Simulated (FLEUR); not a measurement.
## Equation of state of rock-salt MgO (space group 225): energy against volume (FLEUR, LDA)

```yaml
crystal:
  lattice:
    - [0.00000, 2.02313, 2.02313]
    - [2.02313, 0.00000, 2.02313]
    - [2.02313, 2.02313, 0.00000]
  atoms:
    - { symbol: Mg, position: [0.00000, 0.00000, 0.00000] }
    - { symbol: O, position: [0.50000, 0.50000, 0.50000] }
```

Method of the run: LDA (Vosko-Wilk-Nusair), all-electron FLAPW (FLEUR), scalar-relativistic valence (FLEUR). Settings: Kmax = 4.79 1/bohr; GmaxXC = 19.2 1/bohr; xcFunctional = vwn; jspins = 1; l_soc = F; mode = hist; fermiSmearingEnergy = 0.00036749 Htr; mesh (inpgen div1-3) = 14 14 14; inpgen gamma flag = true; Gmax = 19.2 1/bohr; numbands = 0; maxIterBroyd = 15; imix = Anderson; alpha = 0.05; precondParam = 0; minDistance = 1e-05 me/bohr^3. The cell above is the first row's. The rows scale it uniformly. In all rows fractional positions and the k mesh are held. E is the free energy at the stated smearing, counted from the lowest row.

```
V (Å^3/atom)  E (meV/atom)
------------  ------------
8.281                37.21
8.461                20.40
8.641                 8.95
8.821                 2.35
9.001                 0.00
9.181                 1.56
9.361                 6.69
9.541                15.00
9.721                    ?
```

Task: Using the third-order Birch-Murnaghan form, a cubic in V^(-2/3), estimate the missing E at V = 9.721 from the other rows, showing the fit.

Result: With u = V^(-2/3) - 0.233, the rows have u = 0.011312, 0.007835, 0.004478, 0.001237, -0.001897, -0.004927, -0.007860, -0.010701. Least squares gives E = 0.917 + 875.76·u + 205423·u² + 62229·u³. Residuals (row less fit): 0.010, -0.019, -0.013, 0.035, 0.006, -0.021, -0.004, 0.007; standard error 0.025 (degrees of freedom: 4). Its minimum lies at u = -0.002134, so V0 = (0.230866)^(-3/2) = 9.015. There d²E/du² = 410000 and d³E/du³ = 373400, so B0 = (4/9) × 9.015^(-7/3) × 410000 × 0.160218 = 173 GPa (the last factor turns the table's units into GPa), and B0' = 4 + (2/3) × 0.230866 × (373400)/410000 = 4.1. At the withheld row, u = -0.013454, so E = 0.917 + 875.76 × (-0.013454) + 205423 × (-0.013454)² + 62229 × (-0.013454)³ = 26.167 meV/atom. The calculation gives 26.19 meV/atom, 0.023 meV/atom above the prediction (0.1 % of the range of E in the table). The row lies outside the fitted rows, so this is an extrapolation. From the scatter of the fitted rows alone, a prediction at this place has a standard error of 0.060 meV/atom, so the miss is 0.4 times that.

Carrying the step between the two nearest rows on in a straight line would have given 23.31, off by 2.88; series whose last step already gives the withheld value aren't shown. The scan was laid around a cell of about the measured size, scaled by a guess for this functional. The runs keep the symmetry of the cell, so they don't test it for distortions. Values depend on the basis (sphere radii, cutoffs, local orbitals), which need not be converged. Cutoffs and mesh are single choices, not tested for convergence of this quantity. Series with a scatter that would blur these digits, or in which a gap closes, are not shown. Nor are scans whose minimum lies at an end fitted in this form.
